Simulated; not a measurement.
Base system: ZnSiP2 in the chalcopyrite structure (space group I-42d, No. 122; a = 5.419 Å, c = 10.540 Å). Axes: x, y, z lie along a, b, c of the conventional cell.

Method: PBE, scalar-relativistic without spin-orbit coupling.

For the base:

| Item | Value |
|---|---|
| Hole mass | 0.16 mₑ along c, 0.40 mₑ across (at Γ) |

Modification: tensile biaxial strain of 2.25 % in the plane normal to [001], as in epitaxy on a mismatched substrate; the out-of-plane cell vector and the atoms relax.

### Question
Predict the new ratio −ε⊥/ε∥, energy relative to the base, hole mass and in-plane stress.

### Answer
The ratio −ε⊥/ε∥ amounts to 0.94; the energy rises by 7.8 meV/atom; the hole mass changes from 0.16 mₑ along c, 0.40 mₑ across (at Γ) to 0.15 mₑ out of plane, 0.39 mₑ in plane (at Γ); the mean in-plane stress (compression positive) is -2.8 GPa.

The levels and masses belong to the bands next to the band gap. Masses are band curvatures over ±0.01 Å⁻¹ around the edge. No phonon test of stability was made.
